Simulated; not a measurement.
```
Si
1.0
    3.86787     0.00000     0.00000
   -1.93394     3.34968     0.00000
    0.00000     0.00000    31.61022
Si
20
Direct
  0.00000   0.00000   0.99990
  0.00000   0.00000   0.07539
  0.33333   0.66667   0.10043
  0.33333   0.66667   0.17529
  0.66667   0.33333   0.20023
  0.66667   0.33333   0.27516
  0.00000   0.00000   0.30013
  0.00000   0.00000   0.37506
  0.33333   0.66667   0.40003
  0.33333   0.66667   0.47497
  0.66667   0.33333   0.49994
  0.66667   0.33333   0.57487
  0.00000   0.00000   0.59984
  0.00000   0.00000   0.67477
  0.33333   0.66667   0.69971
  0.33333   0.66667   0.77457
  0.66667   0.33333   0.79961
  0.66667   0.33333   0.87510
  0.33333   0.66667   0.90011
  0.33333   0.66667   0.97489
```

Computed with PBE (plane waves to 420 eV, PAW). Scalar-relativistic, without spin–orbit coupling; PBE gaps are too small against experiment. Its k-point mesh 9×9×2, Fermi–Dirac width 0.01 eV.

**Question.** This stack holds a planar fault. Which, and at what energy?

**Answer.** 1 × extrinsic fault in 3C of Si, layers hccccccchc; about 33 mJ/m² each.
